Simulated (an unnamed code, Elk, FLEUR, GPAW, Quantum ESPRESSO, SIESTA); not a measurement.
# Ni3Hg (Pm-3m, 4 atoms in the cell) computed with different codes at matched settings

Self-consistent single point, at a second geometry (lattice scaled by 0.98). First geometry:

```yaml
crystal:
  lattice:
    - [3.74491, 0.00000, 0.00000]
    - [0.00000, 3.74491, 0.00000]
    - [0.00000, 0.00000, 3.74491]
  atoms:
    - { symbol: Ni, position: [0.00000, 0.50000, 0.50000], spin: 2.0 }
    - { symbol: Ni, position: [0.50000, 0.00000, 0.50000], spin: 2.0 }
    - { symbol: Ni, position: [0.50000, 0.50000, 0.00000], spin: 2.0 }
    - { symbol: Hg, position: [0.00000, 0.00000, 0.00000] }
```
(The spins are starting values, not results.)

Shared settings, as the unnamed code writes them: kpoints.mp_grid.grid = 9 9 9; scf.occupations.method = fermi_dirac; scf.occupations.width = 0.1 eV. Potentials and cutoffs stand in the table.

| code | model | ΔF from the first geometry (meV/atom) | pressure (GPa) | size of the net moment (μB/atom) | cutoff |
|---|---|---|---|---|---|
| unnamed code | PBEsol, PAW files made with PBE | -12.5 | 2.75 | 0.19 | 420 eV |
| SIESTA | GGA PBEsol, numerical atomic orbitals DZP, PseudoDojo PBEsol standard norm-conserving potentials (rewritten from UPF to PSML) | -31.4 | -0.63 | 0.23 | grid 400 Ry |
| FLEUR | PBEsol, all-electron FLAPW (FLEUR), scalar-relativistic valence | -9.4 | – | 0.19 | Kmax 4.4 1/bohr |
| Elk | PBEsol, all-electron FP-LAPW, Elk's shipped species files, APW+lo basis with extra local orbitals | -15.1 | – | 0.18 | rgkmax 8 |
| Quantum ESPRESSO | PBEsol, GBRV 1.5 ultrasoft (PBESOL) pseudopotentials | -11.1 | 3.02 | 0.22 | 50 Ry |
| GPAW | PBEsol, GPAW PAW datasets PBEsol (made by gpaw-setup) | -2.9 | 5.24 | 0.19 | 850 eV |

A dash marks a value that a program does not give, or that is left out as unsure.

On the unnamed code's run: spin-orbit coupling is off. The moments shrank from their high start to those of a weak ferromagnetic metal, and all six programs end at a similar net moment.

The spread over the programs that give each value: ΔF from the first geometry within 28.5 meV/atom; pressure within 5.87 GPa; size of the net moment within 0.05 μB/atom.

SIESTA uses small atom-centred bases, whose incompleteness enters pressures, forces and empty levels differently from a plane-wave cutoff. FLEUR and Elk treat all electrons, but the usual bases taken here (sphere radii, linearisation, local orbitals, empty states) were not tested for convergence, so the values are no reference for the others. The unnamed code's pressure is given at a fixed set of plane waves, as the other plane-wave codes print theirs; with its correction for the finite basis it is 2.83 GPa. In the pressure, SIESTA (by 3.65) and GPAW (by 2.23) lie more than 1 GPa from the median of the plane-wave programs.

The starting cell comes from a database of computed structures (which also holds hypothetical and non-ambient phases and stackings), without a prior relaxation at this level. For this run, on top of that: lattice scaled by 0.98.

Keys are those of the unnamed code.
